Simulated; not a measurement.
## A computed series for hypothetical P6_3/mmc SnS2: element substitutions

Start from SnS2 in the 2H-MoS2 type structure (space group P6_3/mmc, No. 194; a = 3.589 Å, c = 11.889 Å; a hypothetical phase, not in the database extracts checked; layered, stacked along the Cartesian z axis).

Each row replaces one element on all its sites; cell and atoms are relaxed.

The values are results of Kohn–Sham DFT with the PBE-D3(BJ) functional, run with PAW and 420 eV plane waves, no SOC, earlier PAW set, not measurements.

```json
[
 {"change": "base", "density": "4.58 g/cm³", "shortest interatomic distance": "2.626 Å"},
 {"change": "Sn → Si", "density": "(withheld)", "shortest interatomic distance": "2.357 Å"},
 {"change": "Sn → C", "density": "3.18 g/cm³", "shortest interatomic distance": "2.122 Å"},
 {"change": "Sn → Zn", "density": "(withheld)", "shortest interatomic distance": "2.308 Å"}
]
```

Question: Some entries are withheld; estimate them.

Answer: 
- Sn → Si, density: 2.92 g/cm³
- Sn → Zn, density: 3.62 g/cm³

Whether these cells are dynamically stable was not tested. As relaxed here, SiS2, CS2 and ZnS2 are hypothetical phases, not in the database extracts checked. The final runs are not spin-polarised. CS2 and ZnS2 changed shape or symmetry markedly on relaxing and may have left the parent's structure type.
